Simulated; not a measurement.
# N on the 1x1 (101) surface of tetragonal ZrO2 (a metastable polymorph) (cut with top plane O), one in a 2x1 cell, started at the site 'bridge O-O (span 4.1 Å)'

Host crystal: tetragonal ZrO2, with a band gap (PBE, scalar-relativistic without spin-orbit coupling).

Method: PBE (plane waves to 420 eV, PAW).

Slab: 37 atoms, 7.6 Å thick at the start under the adsorbate (thin: gaps and levels are the slab's own); k 3x3x1, smearing 0.01 eV, dipole-corrected; 16 atoms held, the rest relaxed; no symmetry held; spin-polarised, ending with about 3.0 μB a cell; orders that need a larger cell were not tried, no spin-orbit, no U, no dispersion correction. At the end Zr is its nearest neighbour, but at 2.52 Å this is no full Zr-N bond: the N keeps the three unpaired electrons of a free atom and is only weakly held. In PBE this state lies 1.62 eV over the lowest of the starts that converged ('top O', where the adsorbate paired with a surface O atom).

```
Quantity                                                                                                                                         Result
--------------------------------------------------------------------------------------  ---------------------------------------------------------------
adsorption energy against ½ N2(g)                                                                                                               5.11 eV
change of the step from the bottom to the top vacuum level, against the clean slab                                                             0.008 eV
energy released by relaxation                                                                                                                   0.18 eV
height of the binding atom over the mean of the host atoms within 0.3 Å of the top one                                                          1.647 Å
magnetic moment of the cell                                                                                                                     3.00 μB
nearest host atoms of the binding atom                                                                           Zr at 2.52 Å, O at 2.77 Å, O at 2.84 Å
largest move of a host atom                                                                                                                      0.19 Å
note                                                                                    in the relaxation the adsorbate left its starting site by 1.0 Å
cost                                                                                                             about 40 core-minutes (a rough figure)
```

A negative adsorption energy means that the adsorbate is more stable on the surface than in its reference.
